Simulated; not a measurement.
```
CELL_PARAMETERS angstrom
      3.06177     0.00000     0.00000
      0.00000     3.06177     0.00000
      0.00000     0.00000    13.33812
ATOMIC_POSITIONS crystal
  Zn 0.00000 0.00000 0.99695
  O  0.50000 0.50000 0.00071
  Zn 0.50000 0.50000 0.16067
  O  0.00000 0.00000 0.16067
  Zn 0.00000 0.00000 0.32440
  O  0.50000 0.50000 0.32064
  Sc 0.50000 0.50000 0.48678
  N  0.00000 0.00000 0.48972
  Sc 0.00000 0.00000 0.66067
  N  0.50000 0.50000 0.66067
  Sc 0.50000 0.50000 0.83457
  N  0.00000 0.00000 0.83163
```

Method: PBE (plane waves to 420 eV, PAW). Spin–orbit coupling is left out; PBE gaps are too small against experiment. Its k-point mesh 10×10×3, Fermi–Dirac width 0.01 eV.

**Question.** This cell holds two materials in layers. Name them, and give its gap.

**Answer.** A (001) superlattice of 3 layers of ZnO and 3 of ScN (both in the rock salt type), in-plane lattice that of ZnO; the cell holds Zn3O3Sc3N3 (ZnO held in this type, which need not be the stable form).
- PBE gap of the superlattice over the mesh and listed points off it = 0.24 eV
